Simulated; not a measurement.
**Several settings converged on CsPbI3 (P4mm, 5 atoms in the cell)**

```
CELL_PARAMETERS angstrom
      6.25855     0.00000     0.00000
      0.00000     6.25855     0.00000
      0.00000     0.00000     6.25855
ATOMIC_POSITIONS crystal
  Cs 0.00000 0.00000 0.00799
  Pb 0.50000 0.50000 0.50000
  I  0.50000 0.00000 0.50000
  I  0.00000 0.50000 0.50000
  I  0.50000 0.50000 0.00000
```

Base method: PBE (plane waves, PAW).

Base settings: basis.ecutwfc = 30.9 Ry; kpoints.mp_grid.grid = 3 3 3; hamiltonian.xc = pbe; hamiltonian.pseudopotentials = {kind: paw} (the program's default PAW files); scf.occupations.method = fermi_dirac; scf.occupations.width = 0.0007 Ry.

The count of work is k-points × plane waves × bands × iterations; it is no time. 

**The cutoff for other potential files**

Level: DFT, PBE, plane waves, norm-conserving files (source: dft).

In this ladder: hamiltonian.pseudopotentials = {kind: nc, source: dft}.

The second cell is the first with its lattice scaled by 0.98.

The 3 × 3 × 3 mesh holds Γ but misses the zone corner R, where the band edges of cubic CsPbI3 lie. The gap on the mesh is thus far above the true PBE gap, and only its change with the cutoff has a meaning here.

The mesh stays at the base's, so the ladder's end is converged at best in this setting alone.

Only quantities that move along the ladder and can be compared are tabulated.

```tsv
basis.ecutwfc	free energy less the last step's (meV/atom)	energy of the compressed cell less the first (meV/atom)	pressure without the Pulay estimate (GPa)	gap on the mesh (eV)	count of work / last
31.6 Ry	794.72	24.79	-13.37	3.656	0.12
38.6 Ry	120.86	25.11	-1.78	3.668	0.16
48.9 Ry	19.61	26.12	0.58	3.671	0.23
59.5 Ry	3.71	26.16	0.74	3.671	0.28
69.8 Ry	0.56	26.15	0.83	3.671	0.40
84.2 Ry	0.27	26.13	0.83	3.670	0.47
105.1 Ry	0.09	26.12	0.84	3.670	0.73
140 Ry	0.00	26.11	0.84	3.670	1.0
```

Coarsest basis.ecutwfc that holds the pressure without the Pulay estimate within 0.2 GPa of the last step, with all finer ones: 59.5 Ry, at 0.28 of the last step's count of work; the step before is off by 0.25 GPa.

Coarsest basis.ecutwfc that holds the energy of the compressed cell less the first within 0.2 meV/atom of the last step, with all finer ones: 48.9 Ry, at 0.23 of the last step's count of work; the step before is off by 1.00 meV/atom.

Coarsest basis.ecutwfc that holds the free energy within 5 meV/atom of the last step, with all finer ones: 59.5 Ry, at 0.28 of the last step's count of work; the step before is off by 20 meV/atom.

The energy difference between the two cells stays within 1 meV/atom of the last step's from 38.6 Ry on, the total only from 69.8 Ry on: much of the error is common to both cells and cancels.

At the lowest cutoff the pressure without the Pulay estimate lies 14.2 GPa under the last step's, the usual sign of Pulay stress in an incomplete plane-wave basis.

**The relaxed cell against the cutoff**

On CsPbI₃ (Pm-3m, 5 atoms in the cell): atoms on their sites. This is the cubic high-temperature phase, and the 5-atom cell leaves no room for the octahedra to tilt.

In this ladder: relax = cell and atoms.

The mesh stays at the base's, so the ladder's end is converged at best in this setting alone.

Only quantities that move along the ladder and can be compared are tabulated.

| basis.ecutwfc | relaxed volume (Å³/atom) | relaxation steps |
|---|---|---|
| 18.4 Ry | 51.537 | 25 |
| 21.7 Ry | 51.287 | 10 |
| 26.1 Ry | 51.456 | 6 |
| 30.9 Ry | 51.399 | 4 |
| 37.1 Ry | 51.392 | 4 |
| 46.3 Ry | 51.394 | 4 |
| 61.7 Ry | 51.395 | 4 |

Coarsest basis.ecutwfc that holds the relaxed volume within 0.051 Å³/atom of the last step, with all finer ones: 30.9 Ry; the step before is off by 0.061 Å³/atom.

At the lowest cutoff the cell relaxes to a volume 0.3 % larger than at the highest. The program relaxes on a stress corrected for the finite basis.

On the base run: the starting cell has typed, rounded lattice constants, without a prior relaxation at this level. Its lattice was rescaled by up to half a per cent. One atom was moved a little off its site on purpose. Spin-orbit coupling is off.

Left out of this page: 1 run of the series failed or unconverged.

Keys are those of the program.
